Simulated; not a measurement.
Si under load (space group R-3m), r2SCAN with spin-orbit coupling, rigid bands. Condition of this run: uniaxial stress along [111] of 1 GPa (compression positive) (the target of the relaxation). Band gap 0.72 eV, N_c = 2.99e19 cm⁻³ and N_v = 1.01e19 cm⁻³ at 300 K, direction-averaged conductivity masses of 0.283 mₑ (electrons) and 0.323 mₑ (holes). Take k_BT = 0.02585 eV.

**Question.** What thermal injection velocity √(2k_BT/πm) do the direction-averaged masses give for a ballistic channel?

**Answer.** 1.01e7 cm/s for electrons and 9.47e6 cm/s for holes, a ratio of √(m_h/m_e) = 1.07, for dilute carriers. Under this load holes are lighter along [111] than across it, so their velocity in a real channel depends on its direction.

**Question.** What built-in voltage has an abrupt junction with N_A = 1e17 and N_D = 1e18 cm⁻³, all dopants ionised?

**Answer.** V_bi = E_g/e − (k_BT/e) ln(N_c N_v/(N_A N_D)) = 0.72 − 0.02585 × 8.01 = 0.51 V, for the computed gap.

**Question.** Find the intrinsic carrier density and the intrinsic Fermi level.

**Answer.** n_i = √(N_c N_v) exp(−E_g/2k_BT) = 1.74e19 × exp(−13.93) = 1.6e13 cm⁻³. The level lies (k_BT/2) ln(N_v/N_c) = -14 meV from mid-gap (positive towards the conduction band). Each 0.1 eV added to the gap lowers n_i by a factor of 6.9.

Rigid bands with the computed gap; masses take one relaxation time for all states.
